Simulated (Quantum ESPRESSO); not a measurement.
Output of a Quantum ESPRESSO run (abridged):

```
     Message from routine setup:
     using ibrav=0 with symmetry is DISCOURAGED, use correct ibrav instead
     G-vector sticks info
     --------------------
     sticks:   dense  smooth     PW     G-vecs:    dense   smooth      PW
     Sum        2161    1725    569                50631    36241    6765

     bravais-lattice index     =            0
     lattice parameter (alat)  =      11.6602  a.u.
     unit-cell volume          =    1059.9893 (a.u.)^3
     number of atoms/cell      =            6
     number of atomic types    =            2
     number of electrons       =        68.00
     number of Kohn-Sham states=           41
     kinetic-energy cutoff     =      40.0000  Ry
     charge density cutoff     =     200.0000  Ry
     scf convergence threshold =      1.0E-10
     mixing beta               =       0.5000
     number of iterations used =            8  plain     mixing
     Exchange-correlation= SLA  PZ   NOGX NOGC
                           (   1   1   0   0   0   0   0)

     crystal axes: (cart. coord. in units of alat)
               a(1) = (  -0.400130   0.614041   0.680331 )
               a(2) = (   0.400130  -0.614041   0.680331 )
               a(3) = (   0.400130   0.614041  -0.680331 )

     reciprocal axes: (cart. coord. in units 2 pi/alat)
               b(1) = (  0.000000  0.814278  0.734937 )
               b(2) = (  1.249595  0.000000  0.734937 )
               b(3) = (  1.249595  0.814278  0.000000 )

     ./ca_lda_v1.uspp.F.UPF
     Pseudo is Ultrasoft + core correction, Zval = 10.0
     Using radial grid of  845 points,  6 beta functions with:
     Q(r) pseudized with  8 coefficients,  rinner =    1.500   1.500   1.500
                                                       1.500   1.500

     ./cd_lda_v1.uspp.F.UPF
     Pseudo is Ultrasoft + core correction, Zval = 12.0
     Using radial grid of  889 points,  6 beta functions with:
     Q(r) pseudized with  6 coefficients,  rinner =    1.000   1.000   1.000
                                                       1.000   1.000

     atomic species   valence    mass     pseudopotential
     Ca               10.00    40.07800     Ca( 1.00)
     Cd               12.00   112.41400     Cd( 1.00)

      8 Sym. Ops., with inversion, found ( 4 have fractional translation)

   Cartesian axes

     site n.     atom                  positions (alat units)
         1        Ca     tau(   1) = (   0.0000000   0.3070205   0.7367301  )
         2        Ca     tau(   2) = (   0.4001297   0.3070205  -0.0563994  )
         3        Cd     tau(   3) = (   0.0000000   0.5552404   0.2238968  )
         4        Cd     tau(   4) = (   0.4001297   0.0588006   0.4564339  )
         5        Cd     tau(   5) = (  -0.0000000   0.0588006   0.2238968  )
         6        Cd     tau(   6) = (   0.4001297   0.5552404   0.4564339  )

     number of k points=    18  Fermi-Dirac smearing, width (Ry)=  0.0073
                       cart. coord. in units 2pi/alat
        k(    1) = (   0.0000000   0.0000000   0.0000000), wk =   0.0312500
        k(    2) = (   0.3123987   0.2035695   0.0000000), wk =   0.1250000
        k(    3) = (  -0.6247975  -0.4071389   0.0000000), wk =   0.0625000
   [... 15 lines left out ...]

     Dense  grid:    50631 G-vectors     FFT dimensions: (  54,  54,  54)

     Smooth grid:    36241 G-vectors     FFT dimensions: (  48,  48,  48)

     Initial potential from superposition of free atoms

     starting charge      65.9904, renormalised to      68.0000

     negative rho (up, down):  8.316E-02 0.000E+00

     Self-consistent Calculation

     iteration #  1     ecut=    40.00 Ry     beta= 0.50
     Davidson diagonalization with overlap
     ethr =  1.00E-02,  avg # of iterations =  2.0

     Threshold (ethr) on eigenvalues was too large:
     Diagonalizing with lowered threshold

     Davidson diagonalization with overlap
     ethr =  6.20E-04,  avg # of iterations =  1.4

     negative rho (up, down):  8.045E-02 0.000E+00

     total energy              =    -607.96314984 Ry
     estimated scf accuracy    <       0.41414741 Ry

     iteration #  2     ecut=    40.00 Ry     beta= 0.50
     Davidson diagonalization with overlap
     ethr =  6.09E-04,  avg # of iterations =  2.0

     negative rho (up, down):  8.140E-02 0.000E+00

     total energy              =    -608.05524575 Ry
     estimated scf accuracy    <       0.01484810 Ry

     iteration #  3     ecut=    40.00 Ry     beta= 0.50
     Davidson diagonalization with overlap
     ethr =  2.18E-05,  avg # of iterations =  8.4

     negative rho (up, down):  8.175E-02 0.000E+00

     total energy              =    -608.05932755 Ry
     estimated scf accuracy    <       0.00157325 Ry

   [... 6 blocks of this kind left out ...]

     iteration # 10     ecut=    40.00 Ry     beta= 0.50
     Davidson diagonalization with overlap
     ethr =  9.61E-12,  avg # of iterations =  5.7

     negative rho (up, down):  8.236E-02 0.000E+00

     total energy              =    -608.05973920 Ry
     estimated scf accuracy    <          3.2E-10 Ry

     iteration # 11     ecut=    40.00 Ry     beta= 0.50
     Davidson diagonalization with overlap
     ethr =  4.73E-13,  avg # of iterations =  6.1

     negative rho (up, down):  8.236E-02 0.000E+00

     End of self-consistent calculation

          k = 0.0000 0.0000 0.0000 (  4561 PWs)   bands (ev):

   -32.5379 -32.5304 -13.8218 -13.7946 -13.7809 -13.7715 -13.7701 -13.7348
    -0.4691  -0.3955  -0.3593  -0.3056  -0.1939  -0.1582  -0.1163  -0.1104
     0.0361   0.0902   0.0958   0.1569   0.1619   0.1665   0.3319   0.3414
     0.4678   0.6438   0.6563   0.6838   1.4803   5.2670   6.4313   7.6940
     8.0521   8.6033   8.7867   9.1399  10.1061  10.2844  11.1118  11.5283
    12.0484

          k = 0.3124 0.2036 0.0000 (  4526 PWs)   bands (ev):

   -32.5367 -32.5314 -13.8105 -13.7950 -13.7837 -13.7737 -13.7708 -13.7467
    -0.5242  -0.4332  -0.3388  -0.2968  -0.2695  -0.2230  -0.1785  -0.0586
    -0.0519   0.0471   0.0996   0.1394   0.2839   0.3565   0.3999   0.4103
     0.4320   0.5562   0.6298   0.8076   2.0926   5.2282   5.5846   7.0891
     7.7888   8.4252   8.6043   8.8999  10.0795  10.5207  11.0182  12.0561
    12.0592

   [... 16 blocks of this kind left out ...]

     the Fermi energy is     8.6130 ev

!    total energy              =    -608.05973920 Ry
     estimated scf accuracy    <          9.0E-11 Ry
     smearing contrib. (-TS)   =      -0.00976697 Ry
     internal energy E=F+TS    =    -608.04997223 Ry

     The total energy is F=E-TS. E is the sum of the following terms:
     one-electron contribution =    -172.35640744 Ry
     hartree contribution      =     134.20354599 Ry
     xc contribution           =    -179.13255872 Ry
     ewald contribution        =    -390.76455206 Ry

     convergence has been achieved in  11 iterations

     negative rho (up, down):  8.236E-02 0.000E+00

     Forces acting on atoms (cartesian axes, Ry/au):

     atom    1 type  1   force =     0.00000000   -0.00000000   -0.00146566
     atom    2 type  1   force =     0.00000000    0.00000000    0.00146566
     atom    3 type  2   force =     0.00000000    0.00071468    0.00004990
     atom    4 type  2   force =     0.00000000   -0.00071468   -0.00004990
     atom    5 type  2   force =     0.00000000   -0.00071468    0.00004990
     atom    6 type  2   force =     0.00000000    0.00071468   -0.00004990

     Total force =     0.002520     Total SCF correction =     0.000033

     negative rho (up, down):  8.236E-02 0.000E+00
          total   stress  (Ry/bohr**3)                   (kbar)     P=      -40.64
  -0.00029292   0.00000000  -0.00000000          -43.09        0.00       -0.00
  -0.00000000  -0.00025183   0.00000000           -0.00      -37.05        0.00
   0.00000000   0.00000000  -0.00028403            0.00        0.00      -41.78

   JOB DONE.
```

Problem. What input produced this log?

Solution. Other spellings and defaults could give the same log, and not every line can be read from it. The input that was run (DFT, LDA (PZ), plane waves, GBRV 1.5 ultrasoft (LDA) pseudopotentials):

```fortran
&CONTROL
   calculation = 'scf',
   prefix = 'cacd2',
   outdir = './tmp',
   pseudo_dir = './',
   tprnfor = .true.,
   tstress = .true.,
/
&SYSTEM
   ibrav = 0,
   nat = 6,
   ntyp = 2,
   ecutwfc = 40,
   ecutrho = 200,
   occupations = 'smearing',
   smearing = 'fd',
   degauss = 0.0073499,
/
&ELECTRONS
   conv_thr = 1.0d-10,
   mixing_beta = 0.5,
/
ATOMIC_SPECIES
Ca    40.0780  ca_lda_v1.uspp.F.UPF
Cd   112.4140  cd_lda_v1.uspp.F.UPF
ATOMIC_POSITIONS {crystal}
Ca    0.791450000    0.541450000    0.250000000
Ca    0.208550000    0.458550000    0.750000000
Cd    0.616670000    0.164550000    0.452120000
Cd    0.383330000    0.835450000    0.547880000
Cd    0.212430000    0.164550000    0.047880000
Cd    0.787570000    0.835450000    0.952120000
K_POINTS {automatic}
4 4 4  0 0 0
CELL_PARAMETERS {bohr}
  -4.665610970     7.159869930     7.932824607
   4.665610970    -7.159869930     7.932824607
   4.665610970     7.159869930    -7.932824607
```

The starting cell comes from a database of computed structures (which also holds hypothetical and non-ambient phases and stackings), without a prior relaxation at this level. With a pressure of about -4 GPa the cell is away from its equilibrium volume at this level.
